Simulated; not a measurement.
C (diamond, strained to R-3m), r2SCAN, rigid bands: Condition of this run: uniaxial stress along [111] of -33 GPa (compression positive) (the target of the relaxation). band gap 4.25 eV, N_c = 5.67e19 cm⁻³ and N_v = 2.38e19 cm⁻³ at 300 K, direction-averaged conductivity masses of 0.393 mₑ (electrons) and 0.450 mₑ (holes). Take k_BT = 0.02585 eV.

Q: What thermal injection velocity √(2k_BT/πm) limits a ballistic channel?

A: 8.58e6 cm/s for electrons and 8.02e6 cm/s for holes, a ratio of √(m_h/m_e) = 1.07, for dilute carriers.

Q: What built-in voltage has an abrupt junction with N_A = 1e16 and N_D = 1e18 cm⁻³, all dopants ionised?

A: V_bi = E_g/e − (k_BT/e) ln(N_c N_v/(N_A N_D)) = 4.25 − 0.02585 × 11.81 = 3.94 V. It follows the computed gap one for one.

Q: A film of it is 8 nm thick. Estimate the confinement energies in an infinite well.

A: ħ²π²/(2m t²) = 0.376 eV·nm²/(m/mₑ × t²) gives 15.0 meV for electrons and 13.1 meV for holes, so the gap would widen to about 4.28 eV. Finite barriers and nonparabolic bands lower this, and with several valleys or bands the heaviest mass along the normal sets the lowest level, not this average.

Rigid, parabolic bands with the computed gap; masses take one relaxation time for all states. Spin-orbit coupling is left out. Geometry: cell and atoms relaxed with PBEsol.
